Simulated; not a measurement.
System: BeBr2 (Ibam, No. 72). Method: r²SCAN (plane waves, PAW).

Settings: plane-wave cutoff 500 eV, 10×10×10 k mesh, Fermi–Dirac smearing 0.05 eV, scalar-relativistic PAW data made under PBE.

Cell (relaxed at this level):

```yaml
crystal:
  lattice:
    - [-2.88776, 5.36244, 2.77971]
    - [2.88776, -5.36244, 2.77971]
    - [2.88776, 5.36244, -2.77971]
  atoms:
    - { symbol: Be, position: [0.25000, 0.25000, 0.00000] }
    - { symbol: Be, position: [0.75000, 0.75000, 0.00000] }
    - { symbol: Br, position: [0.11198, 0.20747, 0.31945] }
    - { symbol: Br, position: [0.88802, 0.79253, 0.68055] }
    - { symbol: Br, position: [0.38802, 0.70747, 0.09549] }
    - { symbol: Br, position: [0.61198, 0.29253, 0.90451] }
```

Estimate the band gap that the calculation returns.


- band gap: 5.97 eV (on the SCF k mesh)

Note: the volume lies 7 % above that of the published cell; the cell has widely spaced layers and the level no dispersion term, so their spacing and the moduli can rest on weak binding.

Spin–orbit coupling is not included.

Static lattice: no zero-point or thermal effects.

The program is a quantum-chemistry and plane-wave code.
